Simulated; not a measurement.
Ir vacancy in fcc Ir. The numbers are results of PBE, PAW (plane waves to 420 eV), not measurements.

Input file:

Input:
```yaml
crystal:
  lattice:
    - [7.74196598, 0.0, 0.0]
    - [0.0, 7.74196598, 0.0]
    - [0.0, 0.0, 7.74196598]
  atoms:
    - { symbol: Ir, position: [0.0, 0.25, 0.25] }
    - { symbol: Ir, position: [0.25, 0.0, 0.25] }
    - { symbol: Ir, position: [0.25, 0.25, 0.0] }
    - { symbol: Ir, position: [0.0, 0.0, 0.5] }
    - { symbol: Ir, position: [0.0, 0.25, 0.75] }
    - { symbol: Ir, position: [0.25, 0.0, 0.75] }
    - { symbol: Ir, position: [0.25, 0.25, 0.5] }
    - { symbol: Ir, position: [0.0, 0.5, 0.0] }
    - { symbol: Ir, position: [0.0, 0.75, 0.25] }
    - { symbol: Ir, position: [0.25, 0.5, 0.25] }
    - { symbol: Ir, position: [0.25, 0.75, 0.0] }
    - { symbol: Ir, position: [0.0, 0.5, 0.5] }
    - { symbol: Ir, position: [0.0, 0.75, 0.75] }
    - { symbol: Ir, position: [0.25, 0.5, 0.75] }
    - { symbol: Ir, position: [0.25, 0.75, 0.5] }
    - { symbol: Ir, position: [0.5, 0.0, 0.0] }
    - { symbol: Ir, position: [0.5, 0.25, 0.25] }
    - { symbol: Ir, position: [0.75, 0.0, 0.25] }
    - { symbol: Ir, position: [0.75, 0.25, 0.0] }
    - { symbol: Ir, position: [0.5, 0.0, 0.5] }
    - { symbol: Ir, position: [0.5, 0.25, 0.75] }
    - { symbol: Ir, position: [0.75, 0.0, 0.75] }
    - { symbol: Ir, position: [0.75, 0.25, 0.5] }
    - { symbol: Ir, position: [0.5, 0.5, 0.0] }
    - { symbol: Ir, position: [0.5, 0.75, 0.25] }
    - { symbol: Ir, position: [0.75, 0.5, 0.25] }
    - { symbol: Ir, position: [0.75, 0.75, 0.0] }
    - { symbol: Ir, position: [0.5, 0.5, 0.5] }
    - { symbol: Ir, position: [0.5, 0.75, 0.75] }
    - { symbol: Ir, position: [0.75, 0.5, 0.75] }
    - { symbol: Ir, position: [0.75, 0.75, 0.5] }
  host:
    repeats: [2, 2, 2]
    atoms:
      - { symbol: Ir, position: [0.0, 0.0, 0.0] }
      - { symbol: Ir, position: [0.0, 0.5, 0.5] }
      - { symbol: Ir, position: [0.5, 0.0, 0.5] }
      - { symbol: Ir, position: [0.5, 0.5, 0.0] }
basis:
  ecutwfc: 420
  ecutrho_ratio: 4
  xc_grid: 2
kpoints:
  mp_grid: { grid: [6, 6, 6], shift: [0.5, 0.5, 0.5] }
hamiltonian:
  xc: pbe
  dispersion: none
  pseudopotentials: { kind: paw }
scf:
  n_extra_bands: 62
  occupations: { method: fermi_dirac, width: 0.05 }
relax:
  f_tol: 0.02
  max_steps: 90
checkpoint:
  write: qp0m0.run
  write_every: 1000
output:
  forces: true
```

Program output, shortened and rounded:

```
Relaxation: its limit of steps is 90 (relax.max_steps)
WARN dft: RAYON_NUM_THREADS=8 ignored (pool sized by the plan → 8); use --threads N
Pseudopotentials: kind: paw
Pseudopotential: Ir, paw, valence charge 17
Functional definition: PBE
Crystal: 31 atoms, lattice volume = 464.038 Å³
Basis set: ecut = 420 eV, 9045 PW (Γ), exchange–correlation on 108×108×108 points (8 copies of the dense FFT grid, shifted against one another)
Bands: 326, of which v1, the nominal top of the filled ones, is band 264 counted from 1 (263 counted from 0)
Symmetry: 48 space group operations
Space group: Pm-3m (ITA 221), of the structure as read, at distance tolerance 7.7e-5 Å
k-points: 10 of 216
Initial density: superposition of atomic densities (neutral atoms: chi_scale 0, normalization atom), corrected by the library's trained network
Initial wavefunctions: pseudopotential atomic-orbital guess
Eigensolver: davidson
Functional: x = pbe(κ = 0.804, μ = 0.219515), c = pbe(β = 0.066725)
SCF iter   1: F=—  HF=-369993.022717 eV  |F-HF|=—  |Δ(HF+E_count)|=         —  Δρ=6.07e-3  dr2=1.82e-1  ethr=1.77e-3  ⟨swp⟩=5.5  Hψ=10577  notcnv=0  defer=247
all-band conjugate gradients solve this SCF's bands
preconditioner: auto → Kerker (q_TF=auto, 2.787 Å⁻¹)
SCF iter   2: F=—  HF=-369993.044038 eV  |F-HF|=—  |Δ(HF+E_count)|=   2.13e-2  Δρ=3.32e-3  dr2=5.92e-2  ethr=3.45e-5  ⟨swp⟩=2.0  Hψ=4401  notcnv=0  defer=258
SCF iter   3: F=—  HF=-369993.054129 eV  |F-HF|=—  |Δ(HF+E_count)|=   1.01e-2  Δρ=3.39e-4  dr2=1.15e-3  ethr=1.12e-5  ⟨swp⟩=2.0  Hψ=4121  notcnv=0  defer=258
SCF iter   4: F=—  HF=-369993.056296 eV  |F-HF|=—  |Δ(HF+E_count)|=   2.17e-3  Δρ=9.24e-5  dr2=1.60e-4  ethr=2.19e-7  ⟨swp⟩=2.0  Hψ=4349  notcnv=0  defer=258
SCF iter   5: F=—  HF=-369993.056335 eV  |F-HF|=—  |Δ(HF+E_count)|=   3.91e-5  Δρ=3.48e-5  dr2=1.21e-5  ethr=3.03e-8  ⟨swp⟩=2.0  Hψ=4295  notcnv=0  defer=258
SCF iter   6: F=-369993.056340 eV  HF=-369993.056341 eV  |F-HF|=6.48e-7  |Δ(HF+E_count)|=   5.41e-6  Δρ=1.22e-5  dr2=2.30e-6  ethr=1.90e-9  ⟨swp⟩=3.9  Hψ=7691  notcnv=0
SCF 1 converged in 6 iterations: F = -369993.056340 eV  dr2 = 2.30e-6
relax step   1: F+E_penalty+E_count = -369993.05634018 eV  Δ(F+E_penalty+E_count) = +0.000e0 eV  max|allowed force component| = 1.417e-1 eV/Å  Δτ_max = 0.0000 Å  (6 SCF iters, dr2 threshold 1.00e-5 eV, accepted)
relax step   2: F+E_penalty+E_count = -369993.05217011 eV  Δ(F+E_penalty+E_count) = +4.170e-3 eV  max|allowed force component| = 1.372e-1 eV/Å  Δτ_max = 0.0262 Å  (6 SCF iters, dr2 threshold 1.26e-6 eV, rejected (line search))
relax step   3: F+E_penalty+E_count = -369993.07245045 eV  Δ(F+E_penalty+E_count) = -1.611e-2 eV  max|allowed force component| = 5.436e-3 eV/Å  Δτ_max = 0.0131 Å  (7 SCF iters, accepted)
the relaxation is at rest under the 48 symmetry operations that the run kept from its start: a minimum is not shown …
SCF converged after 7 iterations
Free energy (F): -369993.072450 eV
Harris-Foulkes:  -369993.072450 eV  (|F-HF|=6.69e-9)
Internal energy: -369992.842091 eV  (E = F + TS)
E sigma→0 (E₀):  -369992.957271 eV
Entropy (-TS):   -0.230360 eV (-7.431 meV/atom)
Fermi energy:    24.024698 eV
--- Per-component energies (eV) ---
  E_band       = -3394.218795
  E_kinetic    = 19275.104236
  E_local      = -36616.622521  (includes V_loc(G=0)·N_el)
  E_nonlocal   = 2248.997267
  E_hartree    = 14083.693499
  E_xc         = -8294.353229
  E_vxc        = -9285.905744  (∫ρ·V_xc dr)
  E_paw        = -285921.815388  (= ΣΔE_a)
  E_vpaw       = -7183.177566  (= ΣTr[D̂ρ^β])
  E_aug_tail   = 0.001676  (compensation charges beyond the density's cutoff)
  E_ewald      = -74767.847631
  E_smearing   = -0.230360  (= −TS)
  E_closure    = 0.000000  (closes the sum)
  Σ components = -369993.072450   (vs F -369993.072450, Δ=0.00e0)
  [band-id]    e_kinetic+e_local+e_nonlocal+2·e_hartree+e_vxc+e_vpaw+e_augmentation_tail = -3394.215654   (vs E_band -3394.218795, Δ=3.14e-3)
--- Forces (eV/Å), atoms counted from 1 ---
  atom   1  Ir    -0.00000000    -0.00351884    -0.00351884
  atom   2  Ir    -0.00351884     0.00000000    -0.00351884
  atom   3  Ir    -0.00351884    -0.00351884    -0.00000000
  atom   4  Ir     0.00000000    -0.00000000    -0.00000000
  atom   5  Ir    -0.00000000    -0.00351884     0.00351884
  atom   6  Ir    -0.00351884     0.00000000     0.00351884
  atom   7  Ir     0.00543606     0.00543606    -0.00000000
  atom   8  Ir     0.00000000    -0.00000000     0.00000000
  atom   9  Ir     0.00000000     0.00351884    -0.00351884
  atom  10  Ir     0.00543606     0.00000000     0.00543606
  atom  11  Ir    -0.00351884     0.00351884    -0.00000000
  atom  12  Ir     0.00000000    -0.00000000    -0.00000000
  atom  13  Ir     0.00000000     0.00351884     0.00351884
  atom  14  Ir     0.00543606     0.00000000    -0.00543606
  atom  15  Ir     0.00543606    -0.00543606    -0.00000000
  atom  16  Ir     0.00000000     0.00000000     0.00000000
  atom  17  Ir    -0.00000000     0.00543606     0.00543606
  atom  18  Ir     0.00351884    -0.00000000    -0.00351884
  atom  19  Ir     0.00351884    -0.00351884    -0.00000000
  atom  20  Ir     0.00000000     0.00000000     0.00000000
  atom  21  Ir     0.00000000     0.00543606    -0.00543606
  atom  22  Ir     0.00351884    -0.00000000     0.00351884
  atom  23  Ir    -0.00543606     0.00543606     0.00000000
  atom  24  Ir     0.00000000    -0.00000000     0.00000000
  atom  25  Ir    -0.00000000    -0.00543606     0.00543606
  atom  26  Ir    -0.00543606    -0.00000000     0.00543606
  atom  27  Ir     0.00351884     0.00351884    -0.00000000
  atom  28  Ir    -0.00000000    -0.00000000    -0.00000000
  atom  29  Ir     0.00000000    -0.00543606    -0.00543606
  atom  30  Ir    -0.00543606    -0.00000000    -0.00543606
  atom  31  Ir    -0.00543606    -0.00543606     0.00000000
  max |Σ_I F_I| component: 1.13e-17 eV/Å
--- Band table ---
  band table: none
--- Relaxed structure (3 steps of the walk, 2 accepted, 0 SCFs on fresh bases) ---
  F+E_penalty+E_count = -369993.07245045 eV   max|allowed force component| = 5.436e-3 eV/Å
  atoms:
    - { symbol: Ir, position: [-4.40455e-20, 0.248806, 0.248806] }
    - { symbol: Ir, position: [0.248806, -5.82756e-20, 0.248806] }
    - { symbol: Ir, position: [0.248806, 0.248806, -4.26903e-20] }
    - { symbol: Ir, position: [-4.40455e-20, -5.82756e-20, 0.5] }
    - { symbol: Ir, position: [-4.40455e-20, 0.248806, 0.751194] }
    - { symbol: Ir, position: [0.248806, -5.82756e-20, 0.751194] }
    - { symbol: Ir, position: [0.249943, 0.249943, 0.5] }
    - { symbol: Ir, position: [-4.40455e-20, 0.5, -4.26903e-20] }
    - { symbol: Ir, position: [-4.40455e-20, 0.751194, 0.248806] }
    - { symbol: Ir, position: [0.249943, 0.5, 0.249943] }
    - { symbol: Ir, position: [0.248806, 0.751194, -4.26903e-20] }
    - { symbol: Ir, position: [-4.40455e-20, 0.5, 0.5] }
    - { symbol: Ir, position: [-4.40455e-20, 0.751194, 0.751194] }
    - { symbol: Ir, position: [0.249943, 0.5, 0.750057] }
    - { symbol: Ir, position: [0.249943, 0.750057, 0.5] }
    - { symbol: Ir, position: [0.5, -5.82756e-20, -4.26903e-20] }
    - { symbol: Ir, position: [0.5, 0.249943, 0.249943] }
    - { symbol: Ir, position: [0.751194, -5.82756e-20, 0.248806] }
    - { symbol: Ir, position: [0.751194, 0.248806, -4.26903e-20] }
    - { symbol: Ir, position: [0.5, -5.82756e-20, 0.5] }
    - { symbol: Ir, position: [0.5, 0.249943, 0.750057] }
    - { symbol: Ir, position: [0.751194, -5.82756e-20, 0.751194] }
    - { symbol: Ir, position: [0.750057, 0.249943, 0.5] }
    - { symbol: Ir, position: [0.5, 0.5, -4.26903e-20] }
    - { symbol: Ir, position: [0.5, 0.750057, 0.249943] }
    - { symbol: Ir, position: [0.750057, 0.5, 0.249943] }
    - { symbol: Ir, position: [0.751194, 0.751194, -4.26903e-20] }
    - { symbol: Ir, position: [0.5, 0.5, 0.5] }
    - { symbol: Ir, position: [0.5, 0.750057, 0.750057] }
    - { symbol: Ir, position: [0.750057, 0.5, 0.750057] }
    - { symbol: Ir, position: [0.750057, 0.750057, 0.5] }
```
